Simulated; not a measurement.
Worked example: relaxation of the atoms of a (111) slab of Cd (cut from a parent of space group no. 194; 12 atoms in the cell).

Level of theory: PBE, PAW files (plane waves).

The change in words: atoms moved at random; scf.convergence.dr2_threshold: default (1e-07 eV) → 0.001 eV; relax: default → atoms; relax.f_tol: default → 0.03 eV/Å. Reference geometry:
```yaml
crystal:
  lattice:
    - [5.17649, 0.00000, 0.00000]
    - [-2.58824, 6.13087, 0.00000]
    - [0.00000, 0.00000, 17.89040]
  atoms:
    - { symbol: Cd, position: [0.78263, 0.23193, 0.27948] }
    - { symbol: Cd, position: [0.68445, 0.70223, 0.31957] }
    - { symbol: Cd, position: [0.25293, 0.17253, 0.35967] }
    - { symbol: Cd, position: [0.15474, 0.64282, 0.39976] }
    - { symbol: Cd, position: [0.72323, 0.11312, 0.43986] }
    - { symbol: Cd, position: [0.62504, 0.58341, 0.47995] }
    - { symbol: Cd, position: [0.19352, 0.05371, 0.52005] }
    - { symbol: Cd, position: [0.09534, 0.52401, 0.56014] }
    - { symbol: Cd, position: [0.66382, 0.99430, 0.60024] }
    - { symbol: Cd, position: [0.56563, 0.46460, 0.64033] }
    - { symbol: Cd, position: [0.13411, 0.93489, 0.68043] }
    - { symbol: Cd, position: [0.03593, 0.40519, 0.72052] }
```

Reference input (self-consistent single point, DFT, PBE, plane waves, PAW files): basis.ecutwfc = 30.9 Ry; kpoints.mp_grid.grid = 5 4 1; hamiltonian.xc = pbe; hamiltonian.pseudopotentials = {kind: paw} (the program's default PAW files); scf.occupations.method = cold; scf.occupations.width = 0.0073 Ry; efield.axis = 3; efield.dipole_correction = true. This run's input differs from it in these lines:

Input:
```diff
@@ -6,14 +6,14 @@
   atoms:
-    - { symbol: Cd, position: [0.78263300, 0.23193300, 0.27947900] }
-    - { symbol: Cd, position: [0.68444800, 0.70222900, 0.31957400] }
-    - { symbol: Cd, position: [0.25292900, 0.17252500, 0.35966800] }
-    - { symbol: Cd, position: [0.15474400, 0.64282100, 0.39976200] }
-    - { symbol: Cd, position: [0.72322500, 0.11311700, 0.43985600] }
-    - { symbol: Cd, position: [0.62504000, 0.58341300, 0.47995000] }
-    - { symbol: Cd, position: [0.19352100, 0.05370900, 0.52005000] }
-    - { symbol: Cd, position: [0.09533600, 0.52400500, 0.56014400] }
-    - { symbol: Cd, position: [0.66381700, 0.99430100, 0.60023800] }
-    - { symbol: Cd, position: [0.56563200, 0.46459700, 0.64033200] }
-    - { symbol: Cd, position: [0.13411300, 0.93489300, 0.68042600] }
-    - { symbol: Cd, position: [0.03592800, 0.40518900, 0.72052100] }
+    - { symbol: Cd, position: [0.78031100, 0.22677900, 0.27859100] }
+    - { symbol: Cd, position: [0.68551600, 0.70180800, 0.31966200] }
+    - { symbol: Cd, position: [0.25339200, 0.17220200, 0.36034900] }
+    - { symbol: Cd, position: [0.15371000, 0.64475000, 0.40129100] }
+    - { symbol: Cd, position: [0.72175700, 0.11429600, 0.43866600] }
+    - { symbol: Cd, position: [0.63464500, 0.58419500, 0.47780400] }
+    - { symbol: Cd, position: [0.19070300, 0.05470200, 0.52144400] }
+    - { symbol: Cd, position: [0.09105200, 0.51548200, 0.56026600] }
+    - { symbol: Cd, position: [0.66723200, 0.99561000, 0.60026400] }
+    - { symbol: Cd, position: [0.56763900, 0.46575300, 0.64026400] }
+    - { symbol: Cd, position: [0.12850700, 0.93804000, 0.68084600] }
+    - { symbol: Cd, position: [0.03690000, 0.40911400, 0.72055400] }
 basis:
@@ -30,2 +30,5 @@
   occupations: { method: cold, width: 0.0073 Ry }
+  convergence: { dr2_threshold: 1.0e-03 eV }
+relax:
+  f_tol: 0.03
 output:
```

Output (repeated stretches shortened):

```
   [... SCF lines of the steps left out ...]
relax step   1: F+E_penalty+E_count = -99051.64503204 eV  Δ(F+E_penalty+E_count) = +0.000e0 eV  max|allowed force component| = 4.076e-1 eV/Å  Δτ_max = 0.0000 Å  (6 SCF iters, accepted)
relax step   2: F+E_penalty+E_count = -99051.89555030 eV  Δ(F+E_penalty+E_count) = -2.505e-1 eV  max|allowed force component| = 1.919e-1 eV/Å  Δτ_max = 0.1943 Å  (4 SCF iters, accepted)
relax step   3: F+E_penalty+E_count = -99052.03521827 eV  Δ(F+E_penalty+E_count) = -1.397e-1 eV  max|allowed force component| = 1.284e-1 eV/Å  Δτ_max = 0.2000 Å  (4 SCF iters, accepted)
   [... lines left out ...]
relax step   9: F+E_penalty+E_count = -99052.22224515 eV  Δ(F+E_penalty+E_count) = -2.791e-3 eV  max|allowed force component| = 6.134e-2 eV/Å  Δτ_max = 0.1949 Å  (4 SCF iters, accepted)
relax step  10: F+E_penalty+E_count = -99052.21445448 eV  Δ(F+E_penalty+E_count) = +7.791e-3 eV  max|allowed force component| = 1.117e-1 eV/Å  Δτ_max = 0.0831 Å  (3 SCF iters, rejected (line search))
relax step  11: F+E_penalty+E_count = -99052.22583209 eV  Δ(F+E_penalty+E_count) = -3.587e-3 eV  max|allowed force component| = 1.084e-2 eV/Å  Δτ_max = 0.0308 Å  (3 SCF iters, accepted)
solved again in the potential of the output density, not every published eigenvalue holds within its bar: 88 eigenvalues moved, the lowest at band 8 …
Stability not checked (fill_not_monotonic)
Free energy (F): -99052.225832 eV
Internal energy: -99052.225712 eV  (E = F + TS)
E sigma→0 (E₀):  -99052.225792 eV
Entropy (-TS):   -0.000121 eV (-0.010 meV/atom)
Fermi energy:    4.507660 eV
Dipole field:    D = 0.000025 V/Å  (p = 0.000078 e·Å, saw-weighted, corrected)
   [... lines left out ...]
Levels:          The Fermi level and band energies are counted from a zero that moves with the ramp; work functions are not
   [... lines left out ...]
    - { symbol: Cd, position: [0.5712490742930382, 0.8729423780379243, 0.6277742378034417] }
    - { symbol: Cd, position: [0.5731092468446249, 0.37393212426984285, 0.6261623221367997] }
    - { symbol: Cd, position: [0.025188013639949547, 0.7657200874479723, 0.6950089082194352] }
    - { symbol: Cd, position: [0.02763296269751958, 0.2669904147175925, 0.6937512648376796] }
```

The run converged, but this thin slab did not keep its (111) stacking: the twelve nearly evenly spaced one-atom planes of the start end as six nearly flat planes of two atoms each. The energy is that of the rebuilt slab. The loose SCF threshold also makes the forces less accurate than the default would.

Summary of the result:
```
Quantity                                                 Result
-----------------------------------------------  --------------
Free energy E − TS (on the zero of these files)  -99052.2258 eV
Fermi level (on the code's own zero)                    4.51 eV
Largest force (vector length)                        0.012 eV/Å
Relaxation steps                                             11
```

The starting cell comes from a database of computed structures (which also holds hypothetical and non-ambient phases and stackings), without a prior relaxation at this level. The slab is cut from that crystal, and its faces start unrelaxed. Its lattice was rescaled in the plane by a random factor within 2.5 % of one. For this run, on top of that: atoms moved at random.

Cost on one core of a shared machine: roughly 7 min.
